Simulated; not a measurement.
Base system: TiNi in the CsCl type structure (space group Pm-3m, No. 221; non-magnetic; a cell from a computed database, its experimental status unchecked).

```
TiNi
1.0
    2.97051     0.00000     0.00000
    0.00000     2.97051     0.00000
    0.00000     0.00000     2.97051
Ti Ni
1 1
Cartesian
  1.48526   1.48526   1.48526
  0.00000   0.00000   0.00000
```

Cartesian axes are those of the cell as printed.

Method: PBEsol, PAW, 420 eV (no SOC).

The change: a free-standing slab of 3 layers (6 atoms, 2 a layer) is cut normal to [110], with 15 Å of vacuum and the in-plane cell held at bulk.

Question: Predict the new excess energy per area of both faces.

Answer: The excess energy per area of both faces (slab less bulk energy over the cell's area: twice a surface energy) amounts to 3.9 J/m² (uncertain by up to 0.08 J/m²).

Question: How does this affect the change of the spacing d12 from its bulk value of 2.100 Å?

Answer: The change of the spacing d12 from its bulk value of 2.100 Å is -4.6 %.

Slab and bulk use different k-meshes, which limits the precision of the excess energy. Whether these cells are dynamically stable was not tested. Starting moments died away, wholly or in part, for the base; another magnetic solution may exist. All final runs are without spin polarisation.
